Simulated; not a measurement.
The parent structure is TaC in the rock salt structure (space group Fm-3m, No. 225; a = 4.476 Å).

Computed with PBE, without spin-orbit coupling.

One change was made to it. Results:

| quantity | base | after |
|---|---|---|
| band gap | zero | zero |
| lattice parameter a | 4.476 Å | 4.480 Å |

Problem. Name the change that was made.
A) 15 GPa
B) 9 GPa
C) 2.1 GPa
D) −1 GPa

Solution. D, −1 GPa. For comparison, the lattice parameter a in the other runs: 2.1 GPa gives 4.466 Å; 9 GPa gives 4.437 Å; 15 GPa gives 4.413 Å.

Each relaxation kept the symmetry of its starting cell; stability was not tested. The cell may lie outside the range where this phase exists.
